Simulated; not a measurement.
Results of PBE0 (PAW) for cubic perovskite BaHfO3.

Settings: plane-wave cutoff 460 eV, 6×6×6 k mesh, Fermi–Dirac smearing 0.01 eV, scalar-relativistic PAW data made under PBE.

Response to compression and expansion:

```json
[
 {"V (Å³/atom)": "13.823", "P (GPa)": "9.84", "direct gap at Γ (eV)": "6.127", "smallest gap on the k mesh (eV)": "6.052"},
 {"V (Å³/atom)": "14.187", "P (GPa)": "4.61", "direct gap at Γ (eV)": "6.112", "smallest gap on the k mesh (eV)": "5.995"},
 {"V (Å³/atom)": "14.586", "P (GPa)": "-0.37", "direct gap at Γ (eV)": "6.087", "smallest gap on the k mesh (eV)": "5.932"},
 {"V (Å³/atom)": "14.915", "P (GPa)": "-3.96", "direct gap at Γ (eV)": "6.062", "smallest gap on the k mesh (eV)": "5.879"},
 {"V (Å³/atom)": "15.278", "P (GPa)": "-7.46", "direct gap at Γ (eV)": "6.028", "smallest gap on the k mesh (eV)": "5.819"}
]
```

The fundamental gap (5.94 eV at the equilibrium volume, on the SCF mesh) lies elsewhere than Γ–Γ.

Note: each row is a single point with the cell held cubic, so the structure can be a saddle point above a distorted one.

Spin–orbit coupling is not included.
